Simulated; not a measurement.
**PtS: transverse stress against strain**

PtS (P4_2/mmc, 18.318 Å³/atom and stress up to 0.01 GPa in the relaxed cell, c along z) under a strain ε along c (axis z), the other axes held. PBEsol in a plane-wave DFT program (PAW, default set), 420 eV, 10×10×6 Γ-centred mesh, Fermi-Dirac smearing 0.05 eV; ions are relaxed, or left where forces stay under 0.02 eV/Å, within the symmetry of each cell. Stress is positive for a compressed cell.

Here s stands for strain and y for stress xx.

| strain (%) | stress xx (GPa) |
|---|---|
| -1.20 | 1.74 |
| -0.60 | 0.84 |
| 0.00 | -0.01 |
| 0.60 | -0.82 |
| 1.20 | -1.60 |
| 3.00 | ? |

Q: Fit y against s with a straight line, and predict the withheld value at s = 3.00.

A: Means: s 0, y 0.030. About the means, the sum of products is -5.0040 and the sum of squares of s is 3.6000; the slope is their ratio. Least squares gives y = 0.030 - 1.3900·s. Residuals (row less fit): 0.042, -0.024, -0.040, -0.016, 0.038; standard error 0.043 (degrees of freedom: 3). The slope gives the elastic constant C13 = 139 ± 2 GPa (± standard error of the fit, which holds the terms cut off). At the withheld row, y = 0.030 - 1.3900 × 3.0 = -4.140 GPa. The calculation gives -3.72 GPa, 0.420 GPa above the prediction (7.7 % of the range of y with the withheld value included). The row lies outside the fitted rows, so this is an extrapolation. From the scatter of the fitted rows alone, a prediction at this place has a standard error of 0.083 GPa, so the miss is 5.1 times that.

A polynomial of degree 2 through the 10 other runs of the series gives -3.70 there, so most of the miss is curvature that the fit leaves out. The start is a measured cell from the literature; how it stands against other phases or cation orders wasn't checked. Spin-orbit coupling is left out, which can shift these values for the heavy elements here. Rows are the converged runs of the series near zero and its far end; series whose fitted rows scatter by over a few per cent of the range, as at a crossing or softening among them, aren't shown in this form, nor equations of state whose B0' disagrees with the runs' pressures. Most that stay on the fit to the last digits aren't either.
